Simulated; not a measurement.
**Several settings converged on CsPbI3 (P4mm, 5 atoms in the cell)**

```
CELL_PARAMETERS angstrom
      6.25855     0.00000     0.00000
      0.00000     6.25855     0.00000
      0.00000     0.00000     6.25855
ATOMIC_POSITIONS crystal
  Cs 0.00000 0.00000 0.00799
  Pb 0.50000 0.50000 0.50000
  I  0.50000 0.00000 0.50000
  I  0.00000 0.50000 0.50000
  I  0.50000 0.50000 0.00000
```

Base method: PBE (plane waves, PAW).

Base settings: basis.ecutwfc = 30.9 Ry; kpoints.mp_grid.grid = 3 3 3; hamiltonian.xc = pbe; hamiltonian.pseudopotentials = {kind: paw} (the program's default PAW files); scf.occupations.method = fermi_dirac; scf.occupations.width = 0.0007 Ry.

The count of work is k-points × plane waves × bands × iterations; it is no time. 

**The cutoff for other potential files**

Level: DFT, PBE, plane waves, harder PAW files (source: dft).

In this ladder: hamiltonian.pseudopotentials = {kind: paw, source: dft}.

The second cell is the first with its lattice scaled by 0.98.

The mesh stays at the base's, so the ladder's end is converged at best in this setting alone.

The 3 × 3 × 3 mesh misses the zone corner R, where this perovskite has its smallest gap, so the gap on the mesh is far above the crystal's PBE gap and serves only to show the effect of the cutoff.

The first pressure column holds the program's estimate of the finite-basis (Pulay) stress, which hides part of the cutoff error; the other is without it.

Only quantities that move along the ladder and can be compared are tabulated.

```csv
basis.ecutwfc,free energy less the last step's (meV/atom),energy of the compressed cell less the first (meV/atom),pressure (GPa),pressure without the Pulay estimate (GPa),gap on the mesh (eV),count of work / last
19.1 Ry,8622.76,133.68,0.79,-141.49,3.626,0.11
23.5 Ry,1409.91,59.54,0.71,-29.83,3.659,0.14
29.8 Ry,77.58,28.78,0.84,-1.74,3.668,0.18
36.4 Ry,1.55,26.14,0.84,0.76,3.669,0.27
42.6 Ry,0.18,26.18,0.84,0.84,3.669,0.35
51.1 Ry,0.10,26.18,0.84,0.84,3.669,0.41
63.9 Ry,0.05,26.18,0.84,0.84,3.669,0.64
85.3 Ry,0.00,26.18,0.84,0.84,3.669,1.0
```

Coarsest basis.ecutwfc that holds the pressure without the Pulay estimate within 0.5 GPa of the last step, with all finer ones: 36.4 Ry, at 0.27 of the last step's count of work; the step before is off by 2.6 GPa.

Coarsest basis.ecutwfc that holds the free energy within 2 meV/atom of the last step, with all finer ones: 36.4 Ry, at 0.27 of the last step's count of work; the step before is off by 78 meV/atom.

Coarsest basis.ecutwfc that holds the gap on the mesh within 0.02 eV of the last step, with all finer ones: 23.5 Ry, at 0.14 of the last step's count of work; the step before is off by 0.042 eV.

The energy difference between the two cells stays within 1 meV/atom of the last step's from 36.4 Ry on, the total only from 42.6 Ry on: much of the error is common to both cells and cancels.

At the lowest cutoff the pressure without the Pulay estimate lies 142 GPa under the last step's, the usual sign of Pulay stress in an incomplete plane-wave basis.

**The density cutoff**

The mesh stays at the base's, so the ladder's end is converged at best in this setting alone.

Only quantities that move along the ladder and can be compared are tabulated.

| basis.ecutrho_ratio | free energy less the last step's (meV/atom) |
|---|---|
| 2 | -1.16 |
| 3 | -0.04 |
| 4 | -0.01 |
| 5 | 0.00 |
| 6 | 0.00 |
| 8 | 0.00 |
| 10 | 0.00 |
| 12 | 0.00 |
| 16 | 0.00 |

Coarsest basis.ecutrho_ratio that holds the free energy within 1 meV/atom of the last step, with all finer ones: 3; the step before is off by 1.2 meV/atom.

On the base run: the starting cell has typed, rounded lattice constants, without a prior relaxation at this level. Its lattice was rescaled by up to half a per cent. One atom was moved a little off its site on purpose. Spin-orbit coupling is off.

Keys are those of the program.
